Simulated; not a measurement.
A structure of WTe2 on HfS2 (HfS2 octahedral (1T); WTe2 trigonal-prismatic (1H), a metastable form; layers strained to one cell) off equilibrium:

```
CELL_PARAMETERS angstrom
      3.61773     0.00000     0.00000
     -1.80887     3.13305     0.00000
      0.00000     0.00000    27.62000
ATOMIC_POSITIONS crystal
  S  0.66667 0.33333 0.32585
  Hf 0.00000 0.00000 0.37835
  S  0.33333 0.66667 0.43085
  Te 0.33333 0.66667 0.54308
  W  0.00000 0.00000 0.60862
  Te 0.33333 0.66667 0.67415
```

Calculation: PBE+D3(BJ) (plane waves to 420 eV, PAW). Scalar-relativistic, without spin–orbit coupling. Its k-point mesh 9×9×1, Fermi–Dirac width 0.01 eV. A dipole correction is on.

What forces act on the atoms (eV/Å, in the order given)?


```tsv
atom	Fx	Fy	Fz
S1	0.000	0.000	-0.063
Hf2	0.000	0.000	-0.049
S3	0.000	0.000	-0.481
Te4	0.000	0.000	0.937
W5	0.000	0.000	0.038
Te6	0.000	0.000	-0.383
```
